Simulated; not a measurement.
Given:

```
CELL_PARAMETERS angstrom
      0.00000     2.46755     2.34014
      2.46755     0.00000     2.34014
      2.46755     2.46755     0.00000
ATOMIC_POSITIONS crystal
  B  0.00000 0.00000 0.00000
  As 0.25000 0.25000 0.25000
```

Level of theory: PBE with spin-orbit coupling, rigid bands (plane waves, PAW). Condition of this run: biaxial stress in (001) of -9.6 GPa (compression positive) (the target of the relaxation). Geometry: cell and atoms relaxed with PBEsol, then loaded as said.

**Question.** Predict the hole conductivity mass (n e² τ/σ) at 300 K, by direction if it differs.

**Answer.** 0.25 (x), 0.25 (y), 0.26 (z) mₑ.

**Question.** What conductivity effective mass do dilute electrons have at 300 K?

**Answer.** 0.23 (x), 0.23 (y), 1.05 (z) mₑ.

**Question.** And the band gap?

**Answer.** 0.46 eV at this level; semilocal functionals usually fall short of the measured gap.

Rigid bands, one relaxation time for all states, no polarons. Geometry: cell and atoms relaxed with PBEsol.
